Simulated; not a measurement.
Antifluorite Li2Se, treated with r²SCAN+rVV10 (plane waves, PAW).

Settings: plane-wave cutoff 500 eV, 10×10×10 k mesh, gaussian smearing 0.02 eV, scalar-relativistic PAW data made under PBE.

Cell (relaxed at this level):

Li$_{2}$Se has the cubic space group Fm-3m (No. 225), the anti-fluorite structure, Pearson symbol cF12. Conventional cell: a = b = c = 5.9621 Å, α = β = γ = 90.00°. Li on 8c sees 4 Se at 2.582 Å (tetrahedral). Se on 4a is coordinated by 8 Li at 2.582 Å (cubic). (Neighbours: up to the widest gap in distance over summed covalent radii, below 1.35, at either atom; cation-cation and far metal-metal contacts left out.)
(The calculation used a cell of 3 atoms; values per cell refer to that cell.)

### Question
Estimate the band gap that the calculation returns.

### Answer

- band gap: 3.40 eV (on the SCF k mesh)

Spin–orbit coupling is not included.

Computed values are for the static lattice.

The result took roughly 26 core-seconds.
